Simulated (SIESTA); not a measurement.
# A self-consistent single point of Hf (P1, 4 atoms in the cell) with SIESTA

Computed with GGA PBE, numerical atomic orbitals TZP, PseudoDojo PBE standard norm-conserving potentials (rewritten from UPF to PSML) (SIESTA 5.4.2).

Input as run:

```
# files in the folder: Hf.psml (PseudoDojo PBE standard)
SystemName  Hf
SystemLabel siesta

NumberOfAtoms                4
NumberOfSpecies              1
%block ChemicalSpeciesLabel
  1 72 Hf
%endblock ChemicalSpeciesLabel
LatticeConstant              1.0 Ang
%block LatticeVectors
     3.182162000    0.000000000    0.000000000
    -1.591081000    2.755833000    0.000000000
     0.000000000    0.000000000   10.238628000
%endblock LatticeVectors
AtomicCoordinatesFormat      Ang
%block AtomicCoordinatesAndAtomicSpecies
     0.030874927    0.006368730   -0.076533744  1
    -0.001276047    0.006674628    5.093389794  1
     0.008493190    1.847014393    2.603969782  1
     1.552992112    0.895775249    7.737116168  1
%endblock AtomicCoordinatesAndAtomicSpecies

XC.functional                GGA
XC.authors                   PBE
PAO.BasisSize                TZP
PAO.EnergyShift              0.005 Ry
MeshCutoff                   300 Ry
%block kgrid.MonkhorstPack
    7   0   0  0.0
    0   7   0  0.0
    0   0   2  0.0
%endblock kgrid.MonkhorstPack
OccupationFunction           FD
ElectronicTemperature        0.05 eV

MaxSCFIterations             150
SCF.Mixer.Method             Broyden
SCF.Mixer.Weight             0.25
SCF.Mixer.History            6
SCF.DM.Tolerance             1.0E-05
Diag.ParallelOverK           true
WriteForces                  true
Charge.Mulliken              end
```

Output (repeated stretches shortened):

```
reinit: Reading from file input.fdf

reinit: System Name: Hf
reinit: System Label: siesta

coor:   Atomic-coordinates input format  =     Cartesian coordinates
coor:                                          (in Angstroms)

siesta: Atomic coordinates (Bohr) and species
siesta:      0.05835   0.01204  -0.14463  1        1
siesta:     -0.00241   0.01261   9.62511  1        2
siesta:      0.01605   3.49035   4.92079  1        3
siesta:      2.93473   1.69277  14.62103  1        4

siesta: System type = bulk

initatomlists: Number of atoms, orbitals, and projectors:      4   100   128

siesta: ******************** Simulation parameters ****************************
redata: Spin configuration                          = none
redata: Time-Reversal Symmetry                      = T
redata: Number of Atomic Species                    =        1
redata: Mesh Cutoff                                 =   300.0000 Ry
redata: Net charge of the system                    =     0.0000 |e|
redata: Min. number of SCF Iter                     =        0
redata: Max. number of SCF Iter                     =      150
redata: SCF convergence failure will abort job
redata: SCF mix quantity                            = Hamiltonian
redata: Mix DM or H after convergence               =   F
redata: Recompute H after scf cycle                 =   F
redata: Mix DM in first SCF step                    =   T
redata: No kicks to SCF
redata: DM Mixing Weight for Kicks                  =     0.5000
redata: Require Harris convergence for SCF          =   F
redata: Harris energy tolerance for SCF             =     0.000100 eV
redata: Require DM convergence for SCF              =   T
redata: DM tolerance for SCF                        =     0.000010
redata: Require EDM convergence for SCF             =   F
redata: EDM tolerance for SCF                       =     0.001000 eV
redata: Require H convergence for SCF               =   T
   [... lines left out ...]
diag: Parallel distribution                         =     1 x     1
diag: Used triangular part                          = Lower
diag: Absolute tolerance                            =  0.100E-15
diag: Orthogonalization factor                      =  0.100E-05
diag: Memory factor                                 =  1.0000

superc: Internal auxiliary supercell:     7 x     7 x     3  =     147
superc: Number of atoms, orbitals, and projectors:    588  14700  18816

                        Single-point calculation

superc: Internal auxiliary supercell:     7 x     7 x     3  =     147
superc: Number of atoms, orbitals, and projectors:    588  14700  18816

outcell: Unit cell vectors (Ang):
        3.182162    0.000000    0.000000
       -1.591081    2.755833    0.000000
        0.000000    0.000000   10.238628

outcell: Cell vector modules (Ang)   :    3.182162    3.182162   10.238628
outcell: Cell angles (23,13,12) (deg):     90.0000     90.0000    120.0000
outcell: Cell volume (Ang**3)        :     89.7877
new_DM -- step:     1
Initializing Density Matrix...

Attempting to read DM from file... Failed...
DM filled with atomic data:

InitMesh: MESH = 30 x 30 x 108 = 97200
InitMesh: Mesh cutoff (required, used) =   300.000   307.515 Ry

stepf: Fermi-Dirac step function
        iscf     Eharris(eV)        E_KS(eV)     FreeEng(eV)     dDmax    Ef(eV) dHmax(eV)
   scf:    1    -6121.835379    -6137.746778    -6137.774560  1.456883 -3.692236  4.378260
   scf:    2    -6137.587608    -6137.950472    -6137.977188  0.084605 -3.857656  4.794564
   scf:    3    -6137.953839    -6138.293731    -6138.320812  0.045743 -3.882654  3.185137
   scf:    4    -6137.834231    -6138.323251    -6138.351996  0.073024 -4.067160  2.734380
   scf:    5    -6138.550947    -6138.624232    -6138.652989  0.034246 -4.134567  0.706129
   scf:    6    -6138.655982    -6138.654979    -6138.682972  0.014427 -4.153041  0.073803
   [... 9 lines left out ...]
   scf:   16    -6138.655406    -6138.655408    -6138.683372  0.000030 -4.161501  0.002563
   scf:   17    -6138.655409    -6138.655409    -6138.683372  0.000040 -4.161507  0.002583
   scf:   18    -6138.655408    -6138.655409    -6138.683372  0.000030 -4.161516  0.001000
   scf:   19    -6138.655408    -6138.655408    -6138.683372  0.000012 -4.161520  0.000372
   scf:   20    -6138.655409    -6138.655409    -6138.683372  0.000005 -4.161523  0.000231
SCF Convergence by DM+H criterion
max |DM_out - DM_in|         :     0.0000054203
max |H_out - H_in|      (eV) :     0.0002309799
SCF cycle converged after 20 iterations

Using DM_out to compute the final energy and forces

siesta: E_KS(eV) =            -6138.6554

siesta: E_KS - E_eggbox =     -6138.6554

siesta: Atomic forces (eV/Ang):
     1   -0.100401   -0.038059    0.587127
     2   -0.017007   -0.015505    0.184196
     3    0.001001   -0.006671   -0.274042
     4    0.116210    0.060104   -0.496793
   Tot   -0.000198   -0.000130    0.000488
   Max    0.587127
   Res    0.246605    sqrt( Sum f_i^2 / 3N )
   Max    0.587127    constrained

Stress tensor Voigt[x,y,z,yz,xz,xy] (kbar):       -9.93       -6.09       -8.20        0.73        1.57       -3.13
(Free)E + p*V (eV/cell)    -6138.2309
Target enthalpy (eV/cell)    -6138.6834

siesta: Program's energy decomposition (eV):
siesta: Ebs     =     -1464.227717
siesta: Eions   =      7591.291731
siesta: Ena     =      1066.189836
siesta: Ekin    =      1569.276954
siesta: Enl     =       297.133055
siesta: Eso     =         0.000000
siesta: Edftu   =         0.000000
siesta: DEna    =        67.704514
siesta: DUscf   =         2.045820
siesta: DUext   =         0.000000
siesta: Ex      =     -1443.273154
siesta: Ec      =      -106.440702
siesta: Exc     =     -1549.713856
siesta: Eharris =     -6138.655409
siesta: Etot    =     -6138.655409
siesta: FreeEng =     -6138.683372

siesta: Atomic forces (eV/Ang):
siesta:      1   -0.100401   -0.038059    0.587127
siesta:      2   -0.017007   -0.015505    0.184196
siesta:      3    0.001001   -0.006671   -0.274042
siesta:      4    0.116210    0.060104   -0.496793
siesta: ----------------------------------------
siesta:    Tot   -0.000198   -0.000130    0.000488

siesta: Stress tensor (static) (eV/Ang**3):
siesta:    -0.006195   -0.001954    0.000979
siesta:    -0.001954   -0.003803    0.000458
siesta:     0.000979    0.000458   -0.005120

siesta: Cell volume =         89.787720 Ang**3

siesta: Pressure (static):
siesta:                Solid            Molecule  Units
   [... lines left out ...]
siesta:           8.07378205         28.57793087  kBar
   [... lines left out ...]
               5dyz    5dz2    5dxz    5dx2-y2 5dxy    5dyz    5dz2    5dxz
               5dx2-y2
   1 11.977   1.839   0.672  -0.383   0.444   1.945   1.941   1.945   0.246
              0.256   0.244   0.598   0.520   0.525   0.516   0.606  -0.109

             -0.060  -0.112  -0.061  -0.110   0.110   0.048   0.199   0.051

              0.106
   2 11.986   1.840   0.685  -0.390   0.447   1.944   1.941   1.945   0.248
              0.253   0.246   0.602   0.523   0.545   0.519   0.609  -0.107

             -0.059  -0.111  -0.060  -0.109   0.106   0.044   0.174   0.048

              0.103
   3 12.023   1.840   0.662  -0.368   0.423   1.942   1.946   1.942   0.252
              0.289   0.252   0.600   0.519   0.652   0.519   0.601  -0.104

             -0.062  -0.160  -0.062  -0.104   0.090   0.039   0.186   0.040

              0.090
   4 12.014   1.836   0.640  -0.354   0.416   1.942   1.945   1.942   0.249
              0.284   0.247   0.587   0.534   0.622   0.531   0.597  -0.108

             -0.068  -0.178  -0.070  -0.109   0.103   0.042   0.239   0.048

              0.098

mulliken: Qtot =       48.000

Mulliken Atomic Populations:
Atom #   charge [q] valence [e]  Species
     1     0.022534   11.977466  Hf
     2     0.014428   11.985572  Hf
     3    -0.022975   12.022975  Hf
     4    -0.013987   12.013987  Hf
 Total     0.000000
```

The run converged in 20 iterations.

The starting cell was generated: these elements placed on a structure prototype, without a prior relaxation; it need not be a known phase or ordering of this composition. Its atoms were displaced at random from the sites of space group no. 194. Values carry the incompleteness of an atom-centred basis.

Cost on one core of a shared machine: roughly 70 s.
